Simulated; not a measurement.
**(CdSe)6/(HgSe)6 zinc blende (001) superlattice on HgSe (CdSe held in this type, which need not be the stable form)**

A (001) superlattice of 6 double layers of CdSe and 6 of HgSe (both in the zinc blende type), in-plane lattice that of HgSe; the cell holds Cd6Se12Hg6 (CdSe held in this type, which need not be the stable form).

The numbers are results of PBE (plane waves to 420 eV, PAW), not measurements. No spin–orbit coupling; with elements this heavy it can move edges by tenths of an eV. Its k-point mesh 7×7×1, Fermi–Dirac width 0.01 eV.

```
Property                                                                                Result
-----------------------------------------------------------------------  ---------------------
period                                                                                 37.08 Å
in-plane lattice vector                                                                4.428 Å
strain of bulk CdSe held on this lattice, in plane and along the normal  +1.06 %, then -1.47 %
PBE gap of the superlattice over the mesh and listed points off it               under 0.05 eV
```

```xyz
24
Lattice="4.4279 0.0000 0.0000 0.0000 4.4279 0.0000 0.0000 0.0000 37.0839" Properties=species:S:1:pos:R:3 pbc="T T T"
Cd     0.0000     0.0000     0.0212
Se     2.2139     0.0000     1.5461
Cd     2.2139     2.2139     3.0746
Se     0.0000     2.2139     4.5995
Cd     0.0000     0.0000     6.1262
Se     2.2139     0.0000     7.6519
Cd     2.2139     2.2139     9.1776
Se     0.0000     2.2139    10.7043
Cd     0.0000     0.0000    12.2293
Se     2.2139     0.0000    13.7577
Cd     2.2139     2.2139    15.2826
Se     0.0000     2.2139    16.8098
Hg     0.0000     0.0000    18.3718
Se     2.2139     0.0000    19.9383
Hg     2.2139     2.2139    21.4983
Se     0.0000     2.2139    23.0658
Hg     0.0000     0.0000    24.6285
Se     2.2139     0.0000    26.1939
Hg     2.2139     2.2139    27.7593
Se     0.0000     2.2139    29.3220
Hg     0.0000     0.0000    30.8894
Se     2.2139     0.0000    32.4494
Hg     2.2139     2.2139    34.0159
Se     0.0000     2.2139    35.5779
```
